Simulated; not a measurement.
Step 10 of a relaxation of a melt-quenched model of amorphous Ta₂₄B₈O₁₆. It is a model cell: composition and starting density were chosen by hand, and all elements were melted together.

```
Ta3BO2
1.0
    8.55230     0.00061     0.12557
    0.00061     8.74753    -0.08308
    0.12557    -0.08308     8.15362
Ta B O
24 8 16
Direct
  0.40400   0.23611   0.62378
  0.83540   0.91836   0.13524
  0.69368   0.62834   0.28516
  0.34028   0.51521   0.27403
  0.28791   0.34373   0.95351
  0.04489   0.56717   0.06557
  0.76433   0.07223   0.82231
  0.69773   0.21052   0.37826
  0.40832   0.20388   0.23491
  0.07722   0.86729   0.38756
  0.61038   0.36535   0.00470
  0.06646   0.20991   0.78843
  0.80067   0.47315   0.65317
  0.31947   0.74028   0.96723
  0.90553   0.25964   0.11520
  0.51736   0.89326   0.22782
  0.61540   0.77603   0.80058
  0.14202   0.04981   0.11201
  0.43652   0.05172   0.91439
  0.37387   0.84381   0.58983
  0.20037   0.53475   0.71765
  0.74164   0.90667   0.49915
  0.10661   0.23553   0.43239
  0.06541   0.84743   0.78107
  0.17424   0.03612   0.59884
  0.96125   0.04249   0.58333
  0.50555   0.04160   0.45765
  0.92083   0.07065   0.34787
  0.28943   0.03393   0.40545
  0.15111   0.34560   0.19268
  0.55893   0.01597   0.66698
  0.65040   0.11432   0.09777
  0.97695   0.60620   0.81102
  0.75504   0.66425   0.54429
  0.31006   0.44060   0.51364
  0.82954   0.30163   0.84785
  0.82963   0.85095   0.88932
  0.50238   0.64998   0.11941
  0.62669   0.34638   0.58595
  0.02238   0.38864   0.61682
  0.81622   0.49333   0.10179
  0.91972   0.71021   0.25736
  0.14735   0.71474   0.56486
  0.41423   0.65690   0.73984
  0.20338   0.69104   0.20374
  0.46664   0.69605   0.40463
  0.56388   0.40862   0.26506
  0.66275   0.53984   0.83700
```

The numbers are results of PBE, scalar-relativistic without spin-orbit coupling (plane waves to 420 eV, PAW), not measurements. Sampling: one k-point at (1/4, 1/4, 1/4); Fermi-Dirac width 0.1 eV; no spin polarisation.

### Question
Give the forces on the atoms.

### Answer

| atom | Fx | Fy | Fz |
|---|---|---|---|
| Ta1 | 0.04 | 0.02 | -0.03 |
| Ta2 | -0.07 | 0.11 | -0.10 |
| Ta3 | 0.04 | -0.05 | 0.06 |
| Ta4 | -0.03 | -0.03 | 0.06 |
| Ta5 | -0.05 | 0.01 | 0.06 |
| Ta6 | -0.02 | -0.01 | -0.02 |
| Ta7 | 0.00 | -0.04 | 0.04 |
| Ta8 | 0.01 | 0.00 | -0.03 |
| Ta9 | -0.03 | -0.02 | 0.10 |
| Ta10 | 0.01 | -0.01 | 0.04 |
| Ta11 | 0.07 | 0.00 | -0.12 |
| Ta12 | 0.11 | -0.33 | 0.19 |
| Ta13 | 0.06 | 0.06 | 0.10 |
| Ta14 | -0.10 | -0.02 | -0.12 |
| Ta15 | 0.01 | 0.03 | -0.04 |
| Ta16 | -0.01 | 0.01 | 0.04 |
| Ta17 | 0.02 | -0.07 | 0.02 |
| Ta18 | 0.02 | -0.01 | 0.07 |
| Ta19 | 0.04 | -0.08 | -0.06 |
| Ta20 | -0.04 | 0.01 | 0.03 |
| Ta21 | -0.08 | -0.03 | 0.00 |
| Ta22 | -0.02 | 0.00 | 0.01 |
| Ta23 | -0.01 | 0.08 | 0.17 |
| Ta24 | -0.08 | 0.00 | -0.03 |
| B25 | -0.07 | 0.02 | 0.07 |
| B26 | 0.04 | -0.01 | -0.02 |
| B27 | 0.01 | 0.02 | -0.02 |
| B28 | -0.02 | 0.01 | 0.01 |
| B29 | 0.04 | 0.00 | -0.06 |
| B30 | -0.02 | -0.03 | -0.03 |
| B31 | 0.02 | 0.00 | 0.01 |
| B32 | 0.00 | 0.01 | -0.02 |
| O33 | 0.09 | 0.02 | -0.03 |
| O34 | -0.02 | 0.05 | -0.09 |
| O35 | -0.02 | -0.02 | -0.10 |
| O36 | -0.14 | -0.02 | 0.12 |
| O37 | 0.03 | 0.04 | 0.05 |
| O38 | 0.00 | 0.04 | -0.04 |
| O39 | -0.05 | 0.00 | -0.02 |
| O40 | 0.04 | 0.23 | -0.35 |
| O41 | 0.00 | 0.07 | 0.04 |
| O42 | 0.07 | -0.15 | 0.01 |
| O43 | 0.03 | 0.03 | 0.06 |
| O44 | 0.02 | -0.01 | 0.02 |
| O45 | 0.01 | 0.00 | -0.01 |
| O46 | 0.03 | 0.00 | 0.00 |
| O47 | 0.07 | 0.03 | 0.03 |
| O48 | -0.01 | 0.03 | -0.04 |
(forces in eV/Å)
